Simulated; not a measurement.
```yaml
crystal:
  lattice:
    - [4.38166, 0.00000, 0.00000]
    - [0.00000, 6.19481, 0.00000]
    - [0.00000, 0.00000, 30.31280]
  atoms:
    - { symbol: Cd, position: [0.00000, 0.01814, 0.00113] }
    - { symbol: S, position: [0.50000, 0.24986, 0.00013] }
    - { symbol: Cd, position: [0.50000, 0.51814, 0.06572] }
    - { symbol: S, position: [0.00000, 0.74986, 0.06673] }
    - { symbol: Cd, position: [0.00000, 0.99702, 0.13537] }
    - { symbol: Se, position: [0.50000, 0.25014, 0.13577] }
    - { symbol: Cd, position: [0.50000, 0.49763, 0.20837] }
    - { symbol: Se, position: [0.00000, 0.74858, 0.20801] }
    - { symbol: Cd, position: [0.00000, 0.99820, 0.28033] }
    - { symbol: Se, position: [0.50000, 0.24819, 0.28062] }
    - { symbol: Cd, position: [0.50000, 0.49867, 0.35282] }
    - { symbol: Se, position: [0.00000, 0.74864, 0.35270] }
    - { symbol: Cd, position: [0.00000, 0.99868, 0.42497] }
    - { symbol: Se, position: [0.50000, 0.24868, 0.42507] }
    - { symbol: Cd, position: [0.50000, 0.49880, 0.49732] }
    - { symbol: Se, position: [0.00000, 0.74878, 0.49727] }
    - { symbol: Cd, position: [0.00000, 0.99880, 0.56953] }
    - { symbol: Se, position: [0.50000, 0.24878, 0.56959] }
    - { symbol: Cd, position: [0.50000, 0.49868, 0.64188] }
    - { symbol: Se, position: [0.00000, 0.74868, 0.64179] }
    - { symbol: Cd, position: [0.00000, 0.99867, 0.71404] }
    - { symbol: Se, position: [0.50000, 0.24864, 0.71415] }
    - { symbol: Cd, position: [0.50000, 0.49820, 0.78652] }
    - { symbol: Se, position: [0.00000, 0.74819, 0.78624] }
    - { symbol: Cd, position: [0.00000, 0.99763, 0.85849] }
    - { symbol: Se, position: [0.50000, 0.24858, 0.85885] }
    - { symbol: Cd, position: [0.50000, 0.49702, 0.93148] }
    - { symbol: Se, position: [0.00000, 0.75014, 0.93108] }
```

Level of theory: PBE (plane waves to 420 eV, PAW). Scalar-relativistic, without spin–orbit coupling; PBE gaps are too small against experiment. Its k-point mesh 6×4×1, Fermi–Dirac width 0.01 eV.

Problem. This cell holds two materials in layers. Name them, and give its gap.

Solution. A (110) superlattice of 2 layers of CdS and 12 of CdSe (both in the zinc blende type), in-plane lattice that of CdSe; the cell holds Cd14S2Se12 (CdS and CdSe held in this type, which need not be the stable form).
```
Property                                                                                          Value
----------------------------------------------------------------------  -------------------------------
strain of bulk CdS held on this lattice, in plane and along the normal  +4.57 and +4.54 %, then -3.70 %
PBE gap of the superlattice over the mesh and listed points off it                              0.51 eV
```
